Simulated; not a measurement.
Levels about the gap of amorphous Si15Al24O66 (105 atoms in a cell of 1324 Å³, 2.66 g/cm³; zone centre alone, so wide bands show as single levels with stretches between that a denser mesh fills), at the geometry that PBE relaxed, where it gives 0.0 GPa on a denser mesh. The participation number counts the atoms over which a state spreads; weights are charges in smoothed Voronoi cells. The levels come from a single point, so bond lengths are those of that geometry. Method of the levels: r2SCAN, scalar-relativistic without spin-orbit coupling. Sampling: the zone centre alone; Fermi-Dirac width 0.02 eV; no spin polarisation. At PBE the levels at the filled edge of the gap are localised (band-tail or defect states), and the nearest spread-out levels lie 4.2 eV apart at the zone centre.

A CHGNet melt-quench gave the starting glass, which DFT then relaxed. O atoms were pushed apart under 1.9 Å during the dynamics, to hinder bonds among them. The hot cell started wider than the set density and was brought back towards it in steps. It is the lowest in DFT energy of 2 quenches. It is a model cell: composition and starting density were chosen by hand, and all elements were melted together. No dispersion term was used. Its density started from a set value of 2.74 and ended at 2.66 g/cm³. Cooling (nominally 280 K/ps over its main leg) ran many orders faster than in experiment, which tends to leave more defects and strain. One small periodic cell is one sample of the glass; other quenches scatter about these values. The volume was free in the relaxation, at fixed shape. Stress components on the final sampling reach 1.1 GPa.

```tsv
E - E(highest filled), eV	filling	participation number	largest on	weight O	weight Al	weight Si
-0.48	filled	12.9	O, 2 neighbours	0.95	0.03	0.02
-0.40	filled	14.1	O, 2 neighbours	0.95	0.03	0.02
-0.33	filled	10.8	O, 2 neighbours	0.95	0.03	0.02
-0.27	filled	7.5	O, 2 neighbours	0.96	0.03	0.02
-0.17	filled	10.8	O, 2 neighbours	0.96	0.02	0.02
-0.15	filled	11.6	O, 2 neighbours	0.95	0.02	0.02
0.00	filled	5.9	O, 2 neighbours	0.94	0.04	0.02
4.24	empty	71.9	Al, 4 neighbours	0.63	0.27	0.11
5.71	empty	34.1	Al, 4 neighbours	0.63	0.28	0.09
5.97	empty	30.6	Si, 4 neighbours	0.62	0.22	0.16
6.05	empty	45.0	O, 3 neighbours	0.63	0.26	0.11
6.27	empty	42.6	Al, 4 neighbours	0.65	0.26	0.09
6.44	empty	62.1	Al, 4 neighbours	0.64	0.27	0.09
6.60	empty	45.6	Si, 4 neighbours	0.65	0.18	0.17
```

Most localised among these is the filled level at +0.00 eV, on a O atom, which has 2 neighbours (Al 1.69 Å, Al 1.76 Å).
